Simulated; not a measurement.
Start from Al2O3 in the corundum structure (space group R-3c, No. 167; a = 4.809 Å, c = 13.124 Å (hexagonal axes)).

(Cell as relaxed with PBE.)

Levels (PAW): PBE (420 eV, no spin-orbit coupling); r2SCAN (500 eV, scalar-relativistic without spin-orbit coupling).

Each level relaxes its own structure.

| base | PBE | r2SCAN |
|---|---|---|
| volume per atom | 8.76 Å³ | 8.50 Å³ |
| lattice parameter a | 4.809 Å | 4.759 Å |
| band gap | 5.85 eV | 7.14 eV |

Modification: every Al is replaced by V; the structure is relaxed again.

| quantity | PBE | r2SCAN |
|---|---|---|
| c/a ratio | 2.949 | [?] |
| largest site moment | 0.85 μB | [?] |
| lattice parameter a | 4.853 Å | [?] |

### Question
Predict the r2SCAN column.

### Answer

- c/a ratio, r2SCAN: 2.817
- largest site moment, r2SCAN: 1.54 μB
- lattice parameter a, r2SCAN: 4.973 Å

PBE's c/a ratio lies 0.132 above r2SCAN's; PBE's largest site moment lies 0.69 μB below r2SCAN's; PBE's lattice parameter a lies 0.120 Å below r2SCAN's (2.4 %). Neither level is exact; r2SCAN is the comparison here, not a measurement.

Other magnetic orders, which the real material may have, were not ruled out. Whether these cells are dynamically stable was not tested. No Hubbard U is applied, and correlation can decide whether such a compound is a metal.
